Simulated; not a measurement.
Levels about the gap of amorphous Si$_{48}$N$_{60}$ (108 atoms in a cell of 1300 Å³, 2.80 g/cm³; zone centre alone, so wide bands show as single levels with stretches between that a denser mesh fills), at the geometry that PBE relaxed, where it gives -4.2 GPa on a denser mesh. The participation number counts the atoms over which a state spreads; weights are charges in smoothed Voronoi cells. The levels come from a single point, so bond lengths are those of that geometry. Method of the levels: PBE, scalar-relativistic without spin-orbit coupling. Sampling: the zone centre alone; Fermi-Dirac width 0.02 eV; no spin polarisation. The usual formal charges leave 12 electrons over, so the level spacing at the Fermi energy parts defect or band states and needn't be the band gap. At PBE the levels at the filled edge of the gap are localised (band-tail or defect states), and the nearest spread-out levels lie 2.3 eV apart at the zone centre.

A CHGNet melt-quench gave the starting glass, which DFT then relaxed. N atoms were pushed apart under 1.9 Å during the dynamics, to hinder bonds among them. The hot cell started wider than the set density and was brought back towards it in steps. It is the lowest in DFT energy of 2 quenches. It is a model cell: composition and starting density were chosen by hand, and all elements were melted together. No dispersion term was used. Its density is the set value, 2.795 g/cm³. Cooling (nominally 150 K/ps over its main leg) ran many orders faster than in experiment, which tends to leave more defects and strain. Values belong to this one cell and scatter from quench to quench. The volume was held where the preparation left it, at a PBE pressure of -4.2 GPa (tension). Stress components on the final sampling reach 6.2 GPa.

```
E - E(highest filled), eV  filling  participation number        largest on  weight N  weight Si
-------------------------  -------  --------------------  ----------------  --------  ---------
-1.73                       filled                  24.0   N, 3 neighbours      0.86       0.14
-1.67                       filled                  23.4   N, 3 neighbours      0.89       0.11
-1.64                       filled                  27.7   N, 3 neighbours      0.90       0.10
-1.19                       filled                   9.8  Si, 2 neighbours      0.60       0.40
-1.05                       filled                  16.5  Si, 4 neighbours      0.50       0.50
-0.66                       filled                  11.9  Si, 4 neighbours      0.42       0.58
0.00                        filled                   4.4  Si, 3 neighbours      0.39       0.61
1.25                         empty                  21.2  Si, 4 neighbours      0.39       0.61
1.39                         empty                   5.4  Si, 2 neighbours      0.36       0.64
1.54                         empty                  13.7  Si, 4 neighbours      0.44       0.56
1.67                         empty                  17.8  Si, 4 neighbours      0.44       0.56
1.97                         empty                  41.9  Si, 4 neighbours      0.41       0.59
2.04                         empty                  27.8  Si, 4 neighbours      0.44       0.56
2.21                         empty                  26.6  Si, 4 neighbours      0.40       0.60
```

Most localised among these is the filled level at +0.00 eV, on a Si atom, which has 3 neighbours (N 1.82 Å, N 1.86 Å, N 1.88 Å).
